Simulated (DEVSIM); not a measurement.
Structure: Pd/Ta2O5/SiO2/n-Si capacitor, at 250 K.

| layer (left to right) | material | thickness (nm) | Nd (cm⁻³) |
|---|---|---|---|
| 1 | Ta2O5 | 3.90 | - |
| 2 | SiO2 | 0.840 | - |
| 3 | Si | 880 | 4.3e17 |

Metal gate on the left, work function 5.2 eV. Fixed charge at the semiconductor interface -8e10 cm⁻² (in units of +e); no interface traps.

This is a model device: material constants are rounded textbook-type values typed into the input, and sizes, dopings and lifetimes were drawn at random. Values at 300 K; Nc and Nv go as T^1.5, mobilities as T to minus their exponent, the gap by Varshni's rule with the affinity fixed.

```
parameter         Ta2O5  SiO2        Si
----------------  -----  ----  --------
gap (eV)            4.4     9     1.124
affinity (eV)       3.3   0.9      4.05
permittivity         24   3.9      11.7
Nc (cm⁻³)             -     -   2.86e19
Nv (cm⁻³)             -     -    3.1e19
Varshni α (eV/K)      -     -  0.000473
Varshni β (K)         -     -       636
```

Simulated with DEVSIM: 1D Poisson equation in equilibrium, Boltzmann statistics, complete ionisation; no quantum confinement or tunnelling. Metal contacts follow the ideal Schottky-Mott rule: no Fermi-level pinning, no interface dipoles.

The fixed charge was swept, all else fixed.

```tsv
fixed charge (cm^-2)	flat-band voltage (V)	threshold voltage (band bending 2φF) (V)
-5.78e12	1.46	0.34
-2.93e12	1.27	0.15
-8e10	1.07	(withheld)
2.77e12	0.88	-0.24
5.62e12	0.68	-0.44
```

Problem. What belongs in the gaps?

Solution. 
- -8e10, threshold voltage (band bending 2φF) (V): -0.05
